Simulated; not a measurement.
# A computed series for BN: response to strain

The reference is BN in the zinc blende structure (space group F-43m, No. 216; a = 3.606 Å). Axes: x, y, z lie along the cube axes.

Strains are applied to the cell and any free atomic positions relax.

Method: PBEsol (PAW, no spin-orbit coupling).

Candidates:
(a) uniaxial strain ε_zz = +0.50 %
(b) uniaxial strain ε_zz = +1.00 %
(c) uniaxial strain ε_zz = −3.00 %

Notes on the quantities. energy relative to the base: free energy F.

Order them by energy relative to the base, highest first.

(c) uniaxial strain ε_zz = −3.00 % (+13 meV/atom), (b) uniaxial strain ε_zz = +1.00 % (+1.4 meV/atom), (a) uniaxial strain ε_zz = +0.50 % (+0.4 meV/atom)

Whether these cells are dynamically stable was not tested.
